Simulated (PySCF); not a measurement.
PySCF 2.14.0, B3LYP/def2-svp, df: B(F)(Cl)2(OH2) (FB(Cl)Cl.O), 7 atoms. The geometry is a generated start, not checked to be a minimum at this level.

| Property | Value |
|---|---|
| task | energy |
| method | b3lyp |
| basis | def2-svp |
| two-electron scheme | density fitting |
| mol.max_memory | 3000 MB |
| mf.max_cycle | 100 |
| mf.conv_tol | 1e-09 (default) |
| mf.grids.level | 3 (default) |
| basis functions | 88 |
| grid points | 99768 |

```xyz
7

B      0.4552    -0.4963    -0.2161
F      1.2204     0.3518    -0.9236
Cl     1.2690    -1.3496     1.1053
Cl    -0.7452    -1.4114    -1.2094
O     -0.6063     0.6744     0.5962
H     -1.4289     0.6937     0.0827
H     -0.1643     1.5374     0.5648
```

With the defaults (mf.DIIS = CDIIS, mf.diis = true, mf.level_shift = 0, mf.diis_space = 8, mf.init_guess = minao, mf.damp = 0, mf.diis_start_cycle = 1) it converges in 12 Fock builds. One run each on 2 threads, 1 BLAS thread, with these changes:
- mf.diis = false
- mf.DIIS = EDIIS
- mf.damp = 0.3, mf.diis_start_cycle = 4
- mf.DIIS = ADIIS
- mf.diis_space = 3
- mf.init_guess = sap
- mf.level_shift = 0.3 Hartree
- mf.level_shift = 1 Hartree
- mf.init_guess = mod_huckel

Q: Name the settings that don't reach the solution of the defaults.

A: No convergence: mf.DIIS = EDIIS; mf.diis = false (the run ends without SCF convergence in 100 cycles). The rest reach the solution of the defaults.

```json
[
 {"setting": "the defaults", "Fock builds": "12", "end": "same solution"},
 {"setting": "mf.level_shift = 0.3 Hartree", "Fock builds": "13", "end": "same solution"},
 {"setting": "mf.init_guess = mod_huckel", "Fock builds": "13", "end": "same solution"},
 {"setting": "mf.damp = 0.3, mf.diis_start_cycle = 4", "Fock builds": "13", "end": "same solution"},
 {"setting": "mf.init_guess = sap", "Fock builds": "14", "end": "same solution"},
 {"setting": "mf.diis_space = 3", "Fock builds": "15", "end": "same solution"},
 {"setting": "mf.DIIS = ADIIS", "Fock builds": "16", "end": "same solution"},
 {"setting": "mf.level_shift = 1 Hartree", "Fock builds": "25", "end": "same solution"},
 {"setting": "mf.DIIS = EDIIS", "Fock builds": "101", "end": "no convergence"},
 {"setting": "mf.diis = false", "Fock builds": "101", "end": "no convergence"}
]
```
